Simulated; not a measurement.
# BaS, response to strain

Base system: BaS in the rock salt structure (space group Fm-3m, No. 225; a = 6.331 Å). Axes: x, y, z lie along the cube axes.

Strains are applied to the cell and any free atomic positions relax; under biaxial strain the out-of-plane vector relaxes too.

Method: PBEsol, scalar-relativistic without spin-orbit coupling.

```csv
"biaxial strain, plane normal [111], relaxed out of plane (%)",out-of-plane strain (%)
-2.5,2.39
-2.08,2.00
-1.67,?
-1.25,1.21
-0.83,0.81
-0.42,0.42
0,0.00
```

Problem. Fit ε⊥ = −νε + γε² (strains in %) to the rows shown and predict the withheld row.

Solution. Least squares on the printed values gives ν = 0.99 (the biaxial Poisson response) and γ = -0.012 (largest residual 0.01 %); this predicts 1.61 %, and the run gives 1.61 %, in agreement.

No phonon test of stability was made.
